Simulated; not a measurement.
A structure of hcp Ru (1 0 0) on tetragonal BaTiO3 (1 1 0) (film strained to the substrate, started from cuts of the bulks and a machine-learned relaxation; slabs Ba5Ti5O13 and Ru16, which can lie off the formulas) off equilibrium:

```
CELL_PARAMETERS angstrom
      5.63666     0.00000     0.00082
      0.00000     4.20232    -0.00888
      2.82188    -0.40187    24.30544
ATOMIC_POSITIONS crystal
  Ba 0.19295 0.00787 0.04663
  Ti 0.68931 0.52276 0.05392
  O  0.68803 0.97423 0.05769
  Ba 0.63210 0.02559 0.16769
  Ti 0.13333 0.53879 0.16519
  O  0.13182 0.97782 0.16838
  O  0.40302 0.49306 0.10850
  O  0.92056 0.49345 0.10855
  Ba 0.07374 0.03459 0.28408
  Ti 0.57430 0.55054 0.28287
  O  0.57307 0.98823 0.28550
  O  0.84859 0.50250 0.22744
  O  0.35582 0.50248 0.22746
  Ba 0.51526 0.04749 0.40065
  Ti 0.01540 0.56498 0.40024
  O  0.01471 0.00429 0.40181
  O  0.29341 0.51496 0.34449
  O  0.79357 0.51494 0.34448
  Ba 0.95562 0.07261 0.51913
  Ti 0.45824 0.56824 0.51421
  O  0.45791 0.03011 0.51527
  O  0.73859 0.53570 0.46246
  O  0.22985 0.53575 0.46250
  Ru 0.88821 0.93399 0.64006
  Ru 0.39702 0.93760 0.62345
  Ru 0.61255 0.45235 0.65395
  Ru 0.15070 0.45249 0.65396
  Ru 0.57765 0.96644 0.72434
  Ru 0.11467 0.96633 0.72425
  Ru 0.33005 0.47095 0.75621
  Ru 0.83541 0.46871 0.74585
  Ru 0.29483 0.98148 0.82587
  Ru 0.80062 0.97944 0.81471
  Ru 0.01764 0.48325 0.84809
  Ru 0.54943 0.48283 0.84809
  Ru 0.98254 0.98705 0.91546
  Ru 0.51970 0.98559 0.91514
  Ru 0.73195 0.49088 0.95149
  Ru 0.23968 0.49980 0.93475
```

Method: PBE (plane waves to 420 eV, PAW). No spin–orbit coupling; the runs are not spin-polarised. Its k-point mesh 6×7×1, Fermi–Dirac width 0.05 eV.

Problem. What forces act on the atoms (eV/Å, in the order given), and what is the pressure?

Solution. 
| atom | Fx | Fy | Fz |
|---|---|---|---|
| Ba1 | 0.020 | 0.025 | 0.322 |
| Ti2 | -0.053 | 0.608 | 0.853 |
| O3 | -0.001 | -0.346 | -0.142 |
| Ba4 | 0.003 | -0.051 | 0.155 |
| Ti5 | -0.008 | 0.387 | 0.514 |
| O6 | 0.003 | -0.230 | -0.108 |
| O7 | 0.009 | -0.105 | -0.460 |
| O8 | 0.034 | -0.118 | -0.446 |
| Ba9 | 0.000 | 0.009 | -0.057 |
| Ti10 | 0.001 | 0.254 | -0.135 |
| O11 | 0.000 | -0.111 | 0.049 |
| O12 | 0.160 | -0.019 | -0.204 |
| O13 | -0.158 | -0.017 | -0.204 |
| Ba14 | -0.001 | -0.014 | -0.334 |
| Ti15 | -0.004 | 0.181 | -1.005 |
| O16 | 0.000 | -0.091 | 0.178 |
| O17 | -0.196 | 0.010 | 0.389 |
| O18 | 0.198 | 0.012 | 0.388 |
| Ba19 | 0.002 | -0.063 | -0.275 |
| Ti20 | -0.020 | 0.264 | -0.524 |
| O21 | -0.015 | -0.172 | 0.631 |
| O22 | -0.258 | 0.008 | 0.882 |
| O23 | 0.270 | -0.002 | 0.884 |
| Ru24 | 0.006 | 0.237 | -1.088 |
| Ru25 | 0.016 | 0.482 | -0.476 |
| Ru26 | 0.362 | -0.443 | 0.535 |
| Ru27 | -0.363 | -0.432 | 0.543 |
| Ru28 | -0.275 | 0.177 | -0.766 |
| Ru29 | 0.277 | 0.178 | -0.755 |
| Ru30 | -0.010 | -0.201 | 0.078 |
| Ru31 | 0.003 | -0.145 | 0.564 |
| Ru32 | -0.002 | 0.007 | -0.767 |
| Ru33 | -0.013 | -0.138 | 0.545 |
| Ru34 | 0.251 | -0.038 | -0.156 |
| Ru35 | -0.224 | -0.028 | -0.173 |
| Ru36 | -0.011 | 0.104 | -0.174 |
| Ru37 | 0.002 | 0.157 | -0.137 |
| Ru38 | -0.011 | -0.125 | -0.276 |
| Ru39 | 0.010 | -0.214 | 1.151 |

Pressure: -1.62 GPa.
